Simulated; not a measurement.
Data:

```xyz
2
Lattice="0.0545 2.5612 2.5612 2.5612 0.0545 2.5612 2.5612 2.5612 0.0545" Properties=species:S:1:pos:R:3 pbc="T T T"
Sn     0.0068     0.0068     0.0068
C      1.2875     1.2875     1.2875
```

Computed with PBE with spin-orbit coupling, rigid bands (plane waves, PAW). Condition of this run: uniaxial stress along [111] of -7.5 GPa (compression positive) (the target of the relaxation). Cell: cell and atoms relaxed with PBEsol, then loaded as said.

### Question
Predict the electron conductivity mass (n e² τ/σ) at 300 K from the diagonal element σ_xx (x, y and z are equal by symmetry). Is it lighter or heavier along [111]?

### Answer
0.080 mₑ; slightly lighter along [111] than across it.

### Question
Predict the hole conductivity mass (n e² τ/σ) at 300 K, again from σ_xx. Is it lighter or heavier along [111]?

### Answer
0.52 mₑ; the mass is strongly anisotropic, much heavier along [111] than across it.

### Question
And the band gap?

### Answer
0.57 eV at this level; semilocal functionals usually fall short of the measured gap.

Rigid bands, one relaxation time for all states, no polarons. Geometry: cell and atoms relaxed with PBEsol.

Computed structure with no diffraction record at hand here (it may be known, metastable or hypothetical): SnC (R3m).
